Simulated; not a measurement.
```cif
data_La4
_chemical_formula_sum 'La4'
_space_group_name_H-M_alt 'P 1'
_space_group_IT_number 1
_cell_length_a 3.65556
_cell_length_b 3.65556
_cell_length_c 11.74417
_cell_angle_alpha 90.000
_cell_angle_beta 90.000
_cell_angle_gamma 120.000
loop_
_space_group_symop_operation_xyz
  'x, y, z'
loop_
_atom_site_label
_atom_site_type_symbol
_atom_site_fract_x
_atom_site_fract_y
_atom_site_fract_z
_atom_site_occupancy
La1 La 0.00000 0.00000 0.00000 1
La2 La 0.00000 0.00000 0.50000 1
La3 La 0.33333 0.66667 0.25000 1
La4 La 0.66667 0.33333 0.75000 1
```

The cell is double-hcp lanthanum, the structure of the metal at ambient conditions, relaxed within its symmetry. The run noted that the eigensolver missed its tolerance in the phonons of one cell, cell 6.

Q: This cell was relaxed within its symmetry with the program, PBEsol functional, plane-wave PAW. Can a quasi-harmonic thermal-expansion study be run on it?

A: Not as set up; a weak instability, too coarse a mesh or the eigensolver's missed tolerance can cause this, and these were not told apart (phonon / k mesh 3×3×2 / 12×12×4, smearing 0.15 eV). The program stopped with this message:

```
vibrations stand at or below zero in cell 6 (0.111 modes a cell, the lowest at -6.7 cm⁻¹): the crystal is at no minimum there, or its k-points are too few: type the crystal that it becomes, another pressure, or a denser kpoints.mp_grid, in a new run
```

Keys are those of the program.
